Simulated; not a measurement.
Consider a (0001) superlattice of 6 layers of AlN and 6 of Al0.5Ga0.5N (both in the wurtzite type), in-plane lattice that of AlN; the cell holds Al36N48Ga12 (the alloy is one fixed pattern in a 16-atom cell, repeated, and so ordered). Offsets are the edge of Al0.5Ga0.5N less that of AlN. Slopes are those of an electron's potential energy along [0001], which points from the cation to N on the bonds parallel to c.

Levels used, each named beside its values: PBE (plane waves to 420 eV, PAW); HSE06 (plane waves to 420 eV, PAW). Geometries and values that name no level are of the first. Spin–orbit coupling is left out; PBE gaps are too small against experiment. Its k-point mesh 5×5×1, Fermi–Dirac width 0.01 eV. HSE06 ran on meshes of its own (9×9×4, 3×3×3); its edges and gaps are taken over the mesh and over extra points off it, mostly where PBE has its edges.

**Question.** Predict its period, gap and band alignment.

**Answer.** 
| Item | Value |
|---|---|
| period | 30.58 Å |
| in-plane lattice vector | 6.260 Å |
| PBE gap of the superlattice over the mesh and listed points off it | 3.02 eV |
| slope of the mean potential energy in AlN | +3.1 MV/cm × e |
| slope of the mean potential energy in Al0.5Ga0.5N | -2.9 MV/cm × e |
| valence offset, Al0.5Ga0.5N less AlN (PBE) | +0.28 eV |
| conduction offset, Al0.5Ga0.5N less AlN (PBE) | -0.90 eV |
| alignment (PBE) | type I (straddling) |
| valence offset, Al0.5Ga0.5N less AlN (HSE06 edges on the PBE line-up) | +0.33 eV |
| conduction offset, Al0.5Ga0.5N less AlN (HSE06 edges on the PBE line-up) | -0.89 eV |
| alignment (HSE06 edges on the PBE line-up) | type I (straddling) |
